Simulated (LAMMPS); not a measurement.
LAMMPS 22 Jul 2025 runs on several systems. Levels: (1) classical MD, EAM (Cu_mishin1.eam.alloy); (2) classical MD, Vashishta (InP.vashishta); (3) classical MD, Buckingham with full ionic charges; (4) classical MD, Tersoff (Ge.tersoff); (5) classical MD, Tersoff (Si.tersoff). Common settings: task = MD, nve, shape (slab and sphere leave vacuum in the box) = bulk, neighbor skin = 2 Å, neigh_modify = every 1 delay 0 check yes, thermo = 100, newton = on (default), atom_modify sort (bins of 2 Å where set) = 1000 (default), comm_style = brick (default).

Hardware: Arm Neoverse V2, 96 cores on 1 socket, no SMT, 1 L3 cache group.

Wall times, medians of two to five repeats, each run alone on the node (launch to exit). Processes are pinned to neighbouring cores unless said otherwise. The times hold for this build (PyPI wheel: MPICH, OPENMP and OPT packages). Scratch files lie in a memory file system. A preparatory run goes ahead and isn't timed.

```tsv
job	system	level	potential	replicate	temperature	steps	timestep	on 8 cores	wall time	to run on 64 cores as
A	Cu, 500000 atoms	(1)	EAM, Cu_mishin1.eam.alloy	50×50×50	800 K	300	2 fs	8 ranks	24 s	64 ranks
B	InP, 32768 atoms	(2)	Vashishta, InP.vashishta	16×16×16	800 K	400	1 fs	8 ranks	2.6 s	64 ranks
C	MgO, 110592 atoms	(3)	Buckingham with full ionic charges	24×24×24	1200 K	150	1 fs	8 ranks	14 s	64 ranks
D	Ge, 8000 atoms	(4)	Tersoff, Ge.tersoff	10×10×10	800 K	4000	1 fs	8 ranks	5.2 s	64 ranks
E	Si, 216000 atoms	(5)	Tersoff, Si.tersoff	30×30×30	800 K	400	1 fs	8 ranks	15 s	64 ranks
```

### Question
All are to run on 64 cores. Order them by how well they scale to that count. (Efficiency counted from 8 cores.)

### Answer
Best first: E (88 %, 2.2 s), A (87 %, 3.4 s), C (78 %, 2.2 s), D (68 %, 0.96 s), B (60 %, 0.55 s). Within 8 % of each other: E and A.
